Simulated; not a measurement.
**Step by step: energy of the reaction between neutral defects in AlN (wurtzite, P6₃mc)**

We look at the energy of the reaction between neutral defects in AlN (wurtzite, P6₃mc). Reaction: cell B + 1/2 N2 (gas) → cell A. The sign is products less reactants.

A: a supercell of 72 sites of AlN (wurtzite, P6₃mc) with Ge off the lattice sites (3 N at 2.07 Å and 6 Al at 2.27–2.44 Å); spin state with PBE: run without spin.

B: a supercell of 72 sites of AlN (wurtzite, P6₃mc) with Ge on a N site (4 Al at 2.26 Å); an odd number of electrons; spin state with PBE: net moment 0.9 μB a cell.

The program with PAW potentials; structures come from PBE relaxations, nuclei static, no net charge. The program runs with its default PAW set. Larger cells are relaxed from a start prepared with the learned potential CHGNet, on a coarser mesh till forces fall under 0.03 eV/Å, which some starts already meet. A dispersion term (D3(BJ), or D4 for r2SCAN) was computed beside these levels and is taken off wherever the name lacks it. No search over spin orders was made beyond those shown. Cell A has symmetry P3m1 within 0.02 Å and got no random move, so less symmetric positions, which may lie lower, weren't tried.

Total energies of the cells in eV, at zero smearing width. They compare only within one column; the weights balance every element.

```tsv
cell	atoms	weight	PBE
A: AlN:Ge_i	73	+1	-37556.57551
B: AlN:Ge_N	72	−1	-37175.64491
N2 (gas)	2	−1/2	-768.02626
```

PBE: (-37556.57551) − (-37175.64491) − 1/2 × (-768.02626) = 3.083 eV.

What follows from the PBE value: Per mole of the reaction as written, 3.083 eV × 96.485 = 297.5 kJ.
